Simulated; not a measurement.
## Response to strain in Rh

The parent structure is Rh in the fcc (Cu type) structure (space group Fm-3m, No. 225; a = 3.8320 Å; relaxed with 0.1 eV smearing). Axes: x, y, z lie along the cube axes.

Strains are applied to the cell and any free atomic positions relax.

Method: PBE, PAW, 420 eV (spin-orbit coupling left out).

Notes on the quantities. energy relative to the base: free energy F.

```json
[
 {"variant": "base", "energy relative to the base": "0 meV/atom", "shortest interatomic distance": "2.710 Å"},
 {"variant": "tensor shear ε_xy = +1.14 %", "energy relative to the base": "+4.1 meV/atom", "shortest interatomic distance": "2.679 Å"},
 {"variant": "tensor shear ε_xy = +0.57 %", "energy relative to the base": "+1.0 meV/atom", "shortest interatomic distance": "2.694 Å"},
 {"variant": "tensor shear ε_xy = +1.71 %", "energy relative to the base": "+9.3 meV/atom", "shortest interatomic distance": "2.663 Å"},
 {"variant": "tensor shear ε_xy = +0.29 %", "energy relative to the base": "+0.3 meV/atom", "shortest interatomic distance": "2.702 Å"},
 {"variant": "tensor shear ε_xy = +2.00 %", "energy relative to the base": "+13 meV/atom", "shortest interatomic distance": "2.655 Å"},
 {"variant": "tensor shear ε_xy = +0.86 %", "energy relative to the base": "+2.4 meV/atom", "shortest interatomic distance": "2.686 Å"},
 {"variant": "tensor shear ε_xy = +1.43 %", "energy relative to the base": "[?]", "shortest interatomic distance": "[?]"}
]
```

Q: What belongs in the blanks?

A: 
- tensor shear ε_xy = +1.43 %, energy relative to the base: +6.5 meV/atom
- tensor shear ε_xy = +1.43 %, shortest interatomic distance: 2.671 Å

Stability against distortions was not tested. The final runs are not spin-polarised.
